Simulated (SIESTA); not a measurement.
```xyz
2
Lattice="0.0000 2.1585 2.1585 2.1585 0.0000 2.1585 2.1585 2.1585 0.0000" Properties=species:S:1:pos:R:3 pbc="T T T"
Ti     0.0000     0.0000     0.1500
C      2.1585     2.1585     2.1585
```

Method of the run: GGA PBE, numerical atomic orbitals TZP, PseudoDojo PBE standard norm-conserving potentials (rewritten from UPF to PSML) run with SIESTA.

The set-up and first iterations of a SIESTA log for TiC (I4mm, 2 atoms in the cell):

```
reinit: Reading from file input.fdf

reinit: System Name: TiC
reinit: System Label: TiC

coor:   Atomic-coordinates input format  =     Cartesian coordinates
coor:                                          (in Angstroms)

siesta: Atomic coordinates (Bohr) and species
siesta:     -0.00000  -0.00000   0.28346  1        1
siesta:      4.07898   4.07898   4.07898  2        2

siesta: System type = bulk

initatomlists: Number of atoms, orbitals, and projectors:      2    42    26

siesta: ******************** Simulation parameters ****************************
redata: Spin configuration                          = none
redata: Time-Reversal Symmetry                      = T
redata: Number of Atomic Species                    =        2
redata: Mesh Cutoff                                 =   400.0000 Ry
redata: Net charge of the system                    =     0.0000 |e|
redata: Min. number of SCF Iter                     =        0
   [... lines left out ...]
diag: Use parallel 2D distribution                  =   F
diag: Parallel block-size                           = 43
diag: Parallel distribution                         =     1 x     1
diag: Used triangular part                          = Lower
diag: Absolute tolerance                            =  0.100E-15
diag: Orthogonalization factor                      =  0.100E-05
diag: Memory factor                                 =  1.0000

superc: Internal auxiliary supercell:     7 x     7 x     7  =     343
superc: Number of atoms, orbitals, and projectors:    686  14406   8918

                        Begin FIRE opt. move =      0

superc: Internal auxiliary supercell:     7 x     7 x     7  =     343
superc: Number of atoms, orbitals, and projectors:    686  14406   8918

outcell: Unit cell vectors (Ang):
        0.000000    2.158505    2.158505
        2.158505    0.000000    2.158505
        2.158505    2.158505    0.000000

outcell: Cell vector modules (Ang)   :    3.052587    3.052587    3.052587
outcell: Cell angles (23,13,12) (deg):     60.0000     60.0000     60.0000
outcell: Cell volume (Ang**3)        :     20.1136
new_DM -- step:     1
Initializing Density Matrix...

Attempting to read DM from file... Failed...
DM filled with atomic data:

InitMesh: MESH = 30 x 30 x 30 = 27000
InitMesh: Mesh cutoff (required, used) =   400.000   400.405 Ry

stepf: Fermi-Dirac step function
        iscf     Eharris(eV)        E_KS(eV)     FreeEng(eV)     dDmax    Ef(eV) dHmax(eV)
   scf:    1    -1743.566029    -1771.544358    -1771.547050  1.595094 -6.832297 12.217249
   scf:    2    -1780.425389    -1776.375565    -1776.377571  0.087030 -6.668577  8.273810
   scf:    3    -1779.296212    -1779.771850    -1779.780490  0.167736 -6.557984  1.444266
   scf:    4    -1779.336909    -1779.768213    -1779.774419  0.057092 -6.593028  2.011799
   scf:    5    -1779.905057    -1779.917231    -1779.925643  0.053279 -6.764484  0.325115
```

Q: The FIRE relaxation moves the atoms in a fixed cell, with at most 40 steps and a force tolerance of 0.001 eV/Ang. Will this run converge, and how will it end?

A: The relaxation ended unconverged: it used up its 40 steps with a largest force of 0.0025 eV/Ang, still above the tolerance of 0.001 eV/Ang. The atoms are nevertheless back at their rock-salt spacing. The forces on the two atoms don't cancel but sum to -0.0032 eV/Ang, an artefact of the real-space mesh (the egg-box effect) that is larger than the tolerance, so what is left is mostly mesh noise. The log goes on:

```
   [... 3 lines left out ...]
   scf:    9    -1779.922296    -1779.922252    -1779.930465  0.001259 -6.745497  0.004768
   scf:   10    -1779.922226    -1779.922242    -1779.930464  0.000226 -6.745362  0.006181
   scf:   11    -1779.922258    -1779.922251    -1779.930466  0.000114 -6.745419  0.000397
   scf:   12    -1779.922252    -1779.922251    -1779.930466  0.000017 -6.745356  0.000203
SCF Convergence by DM+H criterion
max |DM_out - DM_in|         :     0.0000169680
max |H_out - H_in|      (eV) :     0.0002028186
SCF cycle converged after 12 iterations

Using DM_out to compute the final energy and forces

siesta: E_KS(eV) =            -1779.9223

siesta: E_KS - E_eggbox =     -1779.9223

siesta: Atomic forces (eV/Ang):
     1   -0.000006   -0.000006   -1.385841
     2    0.000005    0.000005    1.393640
   Tot   -0.000001   -0.000001    0.007799
   Max    1.393640
   Res    0.802370    sqrt( Sum f_i^2 / 3N )
   Max    1.393640    constrained

Stress tensor Voigt[x,y,z,yz,xz,xy] (kbar):      -10.50      -10.50      -80.87       -0.04       -0.04       -0.04
(Free)E + p*V (eV/cell)    -1779.5042
Target enthalpy (eV/cell)    -1779.9305
FIRE: No of elements:      6
   [... end of the first geometry; all moves between it and the last are left out ...]

                        Begin FIRE opt. move =     40

superc: Internal auxiliary supercell:     7 x     7 x     7  =     343
   [... lines left out ...]
outcell: Cell volume (Ang**3)        :     20.1136
        iscf     Eharris(eV)        E_KS(eV)     FreeEng(eV)     dDmax    Ef(eV) dHmax(eV)
siesta: FreeEng =     -1780.030875
   [... lines left out ...]

siesta: Stress tensor (static) (eV/Ang**3):
siesta:    -0.002534   -0.000026   -0.000026
siesta:    -0.000026   -0.002534   -0.000026
siesta:    -0.000026   -0.000026   -0.002716

siesta: Cell volume =         20.113571 Ang**3

siesta: Pressure (static):
siesta:                Solid            Molecule  Units
siesta:           0.00002826          0.00002793  Ry/Bohr**3
siesta:           0.00259494          0.00256402  eV/Ang**3
siesta:           4.15755341          4.10801041  kBar
```

The starting cell has typed, rounded lattice constants, without a prior relaxation at this level. Its lattice was rescaled by up to half a per cent. For this run, on top of that: one atom moved by 0.15 angstrom. Values carry the incompleteness of an atom-centred basis.

The run was DFT, GGA PBE, numerical atomic orbitals TZP, PseudoDojo PBE standard norm-conserving potentials (rewritten from UPF to PSML). Main settings of its input:

- XC.functional: GGA
- XC.authors: PBE
- potentials: PseudoDojo PBE standard
- PAO.BasisSize: TZP
- PAO.EnergyShift: 0.01 Ry
- MeshCutoff: 400 Ry
- kgrid.MonkhorstPack: 6 6 6
- OccupationFunction: FD
- ElectronicTemperature: 0.1 eV
- MaxSCFIterations: 150
- SCF.Mixer.Method: Pulay
- SCF.Mixer.Weight: 0.1
